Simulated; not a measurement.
**Mg2Ge, response to strain**

Take Mg2Ge in the anti-fluorite structure (space group Fm-3m, No. 225) as the base.

```
CELL_PARAMETERS angstrom
      0.00000     3.14325     3.14325
      3.14325     0.00000     3.14325
      3.14325     3.14325     0.00000
ATOMIC_POSITIONS crystal
  Mg 0.25000 0.25000 0.25000
  Mg 0.75000 0.75000 0.75000
  Ge 0.00000 0.00000 0.00000
```

Strains are applied to the cell and any free atomic positions relax.

Computed with LDA, without spin-orbit coupling.

```tsv
case	band gap	smallest direct gap	electron mass
base	0.10 eV	1.16 eV	0.55 mₑ along k, 0.18 mₑ across (at X)
isotropic strain −2.50 %	zero	–	–
isotropic strain −2.00 %	zero	–	–
isotropic strain −1.00 %	0.07 eV	1.34 eV	0.55 mₑ along k, 0.18 mₑ across (at X)
isotropic strain −0.50 %	0.09 eV	1.25 eV	0.55 mₑ along k, 0.18 mₑ across (at X)
isotropic strain +0.50 %	0.12 eV	1.07 eV	0.55 mₑ along k, 0.18 mₑ across (at X)
isotropic strain +1.50 %	0.14 eV	0.90 eV	0.55 mₑ along k, 0.19 mₑ across (at X)
isotropic strain +2.00 %	0.16 eV	0.82 eV	0.55 mₑ along k, 0.19 mₑ across (at X)
isotropic strain +2.50 %	0.17 eV	0.74 eV	0.55 mₑ along k, 0.19 mₑ across (at X)
isotropic strain +3.00 %	0.18 eV	0.66 eV	0.55 mₑ along k, 0.19 mₑ across (at X)
```

Masses are band curvatures over ±0.01 Å⁻¹ around the edge. Along k means along the line from Γ to the band edge. No phonon test of stability was made. All final runs are without spin polarisation. Gaps under 0.05 eV, about the width of the smearing, are given as zero. A zero or small gap of Mg2Ge can be the functional's error rather than a property of the material.
